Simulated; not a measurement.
**Step by step: formation energy of IrO2 (rutile, P4₂/mnm) from the elements**

Subject: the formation energy of IrO2 (rutile, P4₂/mnm) from the elements. Reaction: Ir (fcc) + O2 (gas) → IrO2 (rutile). Negative: the products are lower in energy. The value is per atom of the solid.

IrO2 (rutile, P4₂/mnm), 6 atoms in the cell; metallic (partly filled levels) with PBE; spin state with PBE: run without spin. Conventional cell: a = b = 4.529 Å, c = 3.180 Å, α = β = γ = 90.00°.

Setting: static, neutral cells (PAW) whose structures rest at the PBE level. The program runs with its PAW set soft_1. Other levels take these structures, unless marked own geometry. The lattices are those relaxed with PBE, so at other levels the solids can be strained, which adds to the spread. A dispersion term (D3(BJ), or D4 for r2SCAN) was computed beside these levels and is taken off wherever the name lacks it. Space groups of crystals are read within 0.01 Å. The runs are scalar-relativistic, without spin-orbit coupling. No Hubbard U is applied.

Total energies of the cells in eV, at zero smearing width. They compare only within one column; the weights balance every element.

```
cell           atoms  weight  r2SCAN (own geometry)           LDA
-------------  -----  ------  ---------------------  ------------
IrO2 (rutile)      6      +1           -26169.70784  -25545.33891
Ir (fcc)           1      −2           -11950.04504  -11664.51806
O2 (gas)           2      −2            -1131.97928   -1104.71534
```

r2SCAN (own geometry): (-26169.70784) − 2 × (-11950.04504) − 2 × (-1131.97928) = -5.659 eV; dividing by 6 atoms gives -0.94 eV/atom.

LDA: (-25545.33891) − 2 × (-11664.51806) − 2 × (-1104.71534) = -6.872 eV; dividing by 6 atoms gives -1.15 eV/atom.

What follows from the r2SCAN (own geometry) value: A formula unit of IrO2 has 3 atoms, so it forms with -0.9432 × 3 = -2.830 eV, or -273.1 kJ/mol at 96.485 kJ/mol per eV.
